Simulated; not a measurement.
A 97-atom cell of Mg interstitial in polar orthorhombic ZrO2, charge 0, off equilibrium (a step of a relaxation). Method: PBE, PAW (plane waves to 420 eV). 2×2×2 shifted k-points, no spin polarisation. The relaxation began from the geometry relaxed at the charge before, with small random moves. Other starts of this defect can end lower.

```
97
Lattice="10.648 0.000 0.000 0.000 10.196 0.000 0.000 0.000 10.256" Properties=species:S:1:pos:R:3 pbc="T T T"
Zr     0.186     1.399     1.355
Zr     2.501     1.203     3.926
Zr     2.918     3.688     1.204
Zr     5.156     3.774     3.925
O      0.739     0.321     3.130
O      1.265     2.732     0.019
O      1.677     2.635     2.537
O      1.935     0.326     0.523
O      3.400     4.883     3.046
O      3.937     2.314    -0.035
O      4.232     2.417     2.557
O      4.684     4.741     0.554
Zr     0.096     1.382     6.449
Zr     2.487     1.325     8.973
Zr     2.850     3.887     6.686
Zr     5.263     3.728     9.004
O      0.756     0.297     8.268
O      0.917     2.667     5.021
O      1.464     2.690     7.693
O      1.897     0.329     5.703
O      3.492     4.803     8.408
O      3.464     2.746     4.999
O      4.154     2.414     7.659
O      4.642     4.819     5.772
Zr     0.155     6.359     1.415
Zr     2.550     6.644     3.851
Zr     2.841     8.860     1.275
Zr     5.195     8.872     3.871
O      0.690     5.325     3.247
O      1.218     7.782     0.078
O      1.457     7.844     2.600
O      1.960     5.420     0.591
O      3.409     9.836     3.063
O      3.899     7.464     0.064
O      4.126     7.511     2.617
O      4.620     9.866     0.558
Zr     0.188     6.476     6.475
Zr     2.492     6.483     9.076
Zr     2.820     8.868     6.487
Zr     5.204     8.800     9.045
O      0.865     5.347     8.188
O      1.252     7.823     5.163
O      1.479     7.830     7.763
O      1.987     5.345     5.558
O      3.462     9.892     8.220
O      3.880     7.553     5.183
O      4.122     7.483     7.756
O      4.509    10.012     5.582
Zr     5.514     1.367     1.311
Zr     7.760     1.358     3.916
Zr     8.138     3.729     1.294
Zr     9.924     3.788     4.111
O      6.049     0.348     3.119
O      6.584     2.720     0.065
O      6.793     2.775     2.648
O      7.301     0.328     0.598
O      8.647     4.954     2.939
O      9.253     2.345     0.093
O      9.381     2.349     2.663
O      9.938     4.752     0.561
Zr     5.551     1.256     6.559
Zr     7.901     1.331     9.060
Zr     8.081     3.795     6.498
Zr    10.488     3.760     9.028
O      6.108     0.288     8.308
O      6.348     2.640     5.221
O      6.820     2.674     7.797
O      7.239     0.257     5.725
O      8.732     4.768     8.336
O      9.042     2.234     5.365
O      9.476     2.363     7.821
O      9.900     4.794     5.913
Zr     5.497     6.423     1.347
Zr     7.780     6.525     3.902
Zr     8.184     8.849     1.345
Zr    10.450     8.858     3.905
O      6.013     5.473     3.173
O      6.545     7.818     0.079
O      6.774     7.864     2.622
O      7.246     5.422     0.567
O      8.696     9.878     3.174
O      9.213     7.465     0.089
O      9.456     7.501     2.639
O      9.951     9.891     0.601
Zr     5.524     6.487     6.471
Zr     7.855     6.457     9.059
Zr     8.199     8.822     6.479
Zr    10.511     8.840     9.070
O      6.128     5.390     8.212
O      6.536     7.882     5.191
O      6.820     7.823     7.774
O      7.233     5.483     5.682
O      8.752     9.845     8.295
O      9.222     7.434     5.204
O      9.498     7.430     7.780
O      9.943     9.830     5.711
Mg     1.967     3.950     3.990
```

Which atoms (counted from 1) feel the largest forces, and how much energy is released by the end of this relaxation?


| atom | Fx | Fy | Fz | size (eV/Å) |
|---|---|---|---|---|
| O29 | 0.14 | 0.37 | -0.25 | 0.47 |
| Zr74 | -0.02 | -0.32 | 0.20 | 0.38 |
| O18 | 0.04 | -0.23 | 0.29 | 0.37 |
| Zr13 | 0.04 | 0.18 | -0.32 | 0.37 |
| O70 | 0.21 | -0.28 | 0.09 | 0.36 |
Relaxation lowers the energy by 0.25 eV.
